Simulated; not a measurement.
**MgTe (model structure, started from the beta GaS type, P6₃/mmc, No. 194, 8 atoms in the cell): properties by level of theory**

| level (code) | equilibrium lattice constant a (Å) | lattice parameter c (Å) | formation enthalpy (eV/atom) |
|---|---|---|---|
| PBE | 4.666 | (withheld) | -0.828 |
| PBEsol | 4.614 | 16.112 | (withheld) |
| PBE-D3(BJ) | 4.584 | 15.532 | -0.727 |

Problem. Fill in the missing entries.

Solution. 
- PBE, lattice parameter c (Å): 17.268
- PBEsol, formation enthalpy (eV/atom): -0.760

The program's density-functional and Hartree–Fock values are scalar-relativistic unless marked +SOC, with PAW data made under PBE.

The computed numbers hold no vibrational or temperature effects.

A model structure was made by putting elements into a prototype or built by hand; it is no filed structure, need not be a known phase, and can be a saddle point held by its symmetry.
